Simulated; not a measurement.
**Worked sum: energy of one form of FeBiO3 over another**

Consider the energy of one form of FeBiO3 over another. The value is E(A) − E(B), in meV per atom.

A: FeBiO3 (cubic perovskite, Pm-3m), 10 atoms in the cell; this is a structure built by hand that this text hasn't matched to a measured one; metallic (partly filled levels) with PBE; spin state with PBE: moments up on 1 and down on 1 atoms, net moment 0.0 μB a cell.
```xyz
10
Lattice="0.0000 3.9259 3.9259 3.9259 0.0000 3.9259 3.9259 3.9259 0.0000" Properties=species:S:1:pos:R:3 pbc="T T T"
Bi     1.9629     1.9629     1.9629
Fe     0.0000     0.0000     0.0000
O      3.9259     3.9259     1.9629
O      5.8888     3.9259     3.9259
O      3.9259     5.8888     3.9259
Bi     5.8888     5.8888     5.8888
Fe     3.9259     3.9259     3.9259
O      3.9259     3.9259     5.8888
O      1.9629     3.9259     3.9259
O      3.9259     1.9629     3.9259
```
Directions of the spins, in the order of the atoms (0 for none): 0 + 0 0 0 0 - 0 0 0.

B: FeBiO3 (R3c), 10 atoms in the cell; spin state with PBE: moments up on 1 and down on 1 atoms, net moment 0.0 μB a cell.
```yaml
crystal:
  lattice:
    - [-2.81022, 4.86745, 0.00000]
    - [-5.62045, 0.00000, 0.00000]
    - [-2.81022, 1.62248, 4.67831]
  atoms:
    - { symbol: Fe, position: [0.22275, 0.22275, 0.33176] }
    - { symbol: Fe, position: [0.72275, 0.72275, 0.83176] }
    - { symbol: Bi, position: [0.50001, 0.50001, 0.49997] }
    - { symbol: Bi, position: [0.00001, 0.00001, 0.99997] }
    - { symbol: O, position: [0.88688, 0.03184, 0.64582] }
    - { symbol: O, position: [0.03184, 0.43546, 0.64582] }
    - { symbol: O, position: [0.43546, 0.88688, 0.64582] }
    - { symbol: O, position: [0.38688, 0.93546, 0.14582] }
    - { symbol: O, position: [0.53184, 0.38688, 0.14582] }
    - { symbol: O, position: [0.93546, 0.53184, 0.14582] }
```
Directions of the spins, in the order of the atoms (0 for none): + - 0 0 0 0 0 0 0 0.

Setting: static, neutral cells (PAW) whose structures rest at the PBE level. The program runs with its PAW set soft_1. Other levels take these structures. The lattices are those relaxed with PBE, so at other levels the solids can be strained. Space groups of crystals are read within 0.01 Å. The runs are scalar-relativistic, without spin-orbit coupling. No Hubbard U is applied. No search over spin orders was made beyond those shown. No phonons were computed, so the higher form may be unstable once its symmetry is let go. Both cells keep the spin order they were started in, G-type antiferromagnetic, with each Fe opposite to its nearest Fe neighbours.

Total energies of the cells in eV, at zero smearing width. They compare only within one column; the weights balance every element.

```tsv
cell	atoms	weight	PBEsol
A: FeBiO3 (cubic perovskite)	10	+1	-36746.99885
B: FeBiO3 (R3c)	10	−1	-36748.99071
```

PBEsol: (-36746.99885) − (-36748.99071) = 1.992 eV; dividing by 10 atoms gives 199 meV/atom.
